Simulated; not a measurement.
Hg (R-3m, No. 166, 1 atom in the cell) was calculated with r²SCAN+rVV10 (PAW).

Numerical settings: plane-wave cutoff 560 eV, 20×20×20 k mesh, Fermi–Dirac smearing 0.05 eV, scalar-relativistic PAW data made under PBE.

Cell (relaxed at this level):

```cif
data_Hg
_chemical_formula_sum 'Hg1'
_space_group_name_H-M_alt 'P 1'
_space_group_IT_number 1
_cell_length_a 3.00781
_cell_length_b 3.00781
_cell_length_c 3.00781
_cell_angle_alpha 75.445
_cell_angle_beta 75.445
_cell_angle_gamma 75.445
loop_
_space_group_symop_operation_xyz
  'x, y, z'
loop_
_atom_site_label
_atom_site_type_symbol
_atom_site_fract_x
_atom_site_fract_y
_atom_site_fract_z
_atom_site_occupancy
Hg1 Hg 0.00000 0.00000 0.00000 1
```

### Question
Give the computed bulk modulus.

### Answer

* **bulk modulus**: 24.3 GPa

The run finds no gap.

Note: the relaxation could not lower the start's symmetry, so the cell can be a saddle point above a distorted one; the bulk modulus comes from volumes at which shape and atoms were relaxed.

Spin–orbit coupling is not included; it can shift volumes and moduli of such heavy elements.

Static lattice: no zero-point or thermal effects.

It cost around 21 core-minutes (rough) of CPU time.
